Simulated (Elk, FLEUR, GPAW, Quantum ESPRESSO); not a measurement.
**Code comparison for SmTe (Fm-3m, 2 atoms in the cell)**

Self-consistent single point.

```
SmTe
1.0
    0.00000     3.14133     3.14133
    3.14133     0.00000     3.14133
    3.14133     3.14133     0.00000
Sm Te
1 1
Direct
  0.00000   0.00000   0.00000
  0.50000   0.50000   0.50000
```
Moments meant for the start (each program seeds them in its own way; μB, in the order of the atoms Sm Te): 5.0 0.0.

All programs got the same cell, k-point mesh and kind of occupations, and the same starting moments (in GPAW's words: spinpol = true; kpts = 6 6 6; mesh shift (steps) = 0 0 0; occupations.name = methfessel-paxton; occupations.width = 0.2 eV; occupations.order = 0); potentials, basis and cutoffs are each program's usual ones.

```tsv
code	model	size of the net moment (μB/atom)	cutoff
GPAW	LDA (Perdew-Wang 92), GPAW PAW datasets LDA (gpaw-data 1.0.1)	2.96	850 eV
Elk	LDA (PW92), all-electron FP-LAPW, Elk's shipped species files, default APW+lo basis	2.96	default
Quantum ESPRESSO	LDA (PZ), SSSP 1.1.2 efficiency (PBE) pseudopotentials	2.94	50 Ry
FLEUR	LDA (Vosko-Wilk-Nusair), all-electron FLAPW (FLEUR), scalar-relativistic valence	2.96	Kmax 4 1/bohr
```

The spread over the programs that give each value: size of the net moment within 0.02 μB/atom.

The starting cell comes from a database of computed structures (which also holds hypothetical and non-ambient phases and stackings), without a prior relaxation at this level. On GPAW's run: Spin-orbit coupling is off. With one magnetic atom in the cell only a parallel order is possible. With U or open f shells several self-consistent states can exist. The f electrons are in the valence without U or exact exchange, which can misplace them near the Fermi level. Spin-orbit terms, which matter for f shells, are left out.

Question: Why do the programs differ, and what cannot be compared?

Answer: Differences of this kind can come from the potentials, where these differ, and from what each basis and cutoff leave unconverged. The valence holds different numbers of electrons (GPAW 22, Quantum ESPRESSO 22, FLEUR 38). The zero of total energies and Fermi levels follows the potentials and each program's conventions, so they are not compared here. Elk and FLEUR treat all electrons, but the usual bases taken here (sphere radii, linearisation, local orbitals, empty states) were not tested for convergence, so the values are no reference for the others. The same LDA comes in different parametrisations, which differ slightly. Site moments depend on each program's spheres or projections; the total moment of the cell does not.

Left out of this page: unnamed code (with a known weakness of the program).

Keys are those of the unnamed code.
